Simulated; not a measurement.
The reference is an ordered model of ZnInGaO$_{4}$ (space group R3m, No. 160): Ga and Zn fill separate layers, while in the real crystal they are mixed on one kind of site.

```
ZnInGaO4
1.0
    1.65551     0.95581     8.58742
   -1.65551     0.95581     8.58742
    0.00000    -1.91161     8.58742
In Ga Zn O
1 1 1 4
Cartesian
  0.00000   0.00000  25.68322
  0.00000   0.00000   5.48473
  0.00000   0.00000  20.12714
  0.00000   0.00000   3.51697
  0.00000   0.00000  22.64411
  0.00000   0.00000   7.43552
  0.00000   0.00000  18.15731
```

Cartesian axes are those of the cell as printed.

The values are results of Kohn–Sham DFT with the r2SCAN functional, run with PAW and 500 eV plane waves, no SOC, earlier PAW set, not measurements.

For the base:

| Property | Result |
|---|---|
| Band gap | 1.77 eV |
| Gap character | direct at Γ |
| Valence-band top at Γ | 0.00, 0.00, -0.60 eV |

The change: a pure shear with ε_xy = ε_yx = -0.0050, atoms relaxed at fixed cell.

What happens to the band gap, gap character and valence-band top at Γ?

The band gap decreases by 0.01 eV to 1.76 eV; the gap character remains direct at Γ; the valence-band top at Γ (three highest levels, from the VBM) goes from 0.00, 0.00, -0.60 eV to 0.00, -0.03, -0.61 eV.

Only the changed cell carries an imposed strain. Whether the two cells are dynamically stable was not tested. Labels are those of the standard path for the cell's own space group.
